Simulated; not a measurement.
Double-hcp La was calculated with PBEsol (plane waves, PAW).

Numerical settings: plane-wave cutoff 520 eV, 18×18×6 k mesh (along the axes of the cell as run), Fermi–Dirac smearing 0.036 eV (set by the program), scalar-relativistic PAW data made under PBE.

Computed at the level's own relaxed cell.

```xyz
4
Lattice="3.6579 0.0000 0.0000 -1.8290 3.1679 0.0000 0.0000 0.0000 11.7236" Properties=species:S:1:pos:R:3 pbc="T T T"
La     0.0000     0.0000     0.0000
La     0.0000     0.0000     5.8618
La     1.8290     1.0560     8.7927
La     0.0000     2.1119     2.9309
```

### Question
Give the elastic tensor (Voigt notation, GPa, ions relaxed, in the Cartesian axes of the cell as printed).

### Answer

```
   56.2    15.7     8.5     0.0     0.0     0.0
   15.7    56.2     8.5     0.0     0.0     0.0
    8.5     8.5    62.6     0.0     0.0     0.0
    0.0     0.0     0.0    16.5     0.0     0.0
    0.0     0.0     0.0     0.0    16.5     0.0
    0.0     0.0     0.0     0.0     0.0    20.2
```

The computed numbers hold no vibrational or temperature effects.
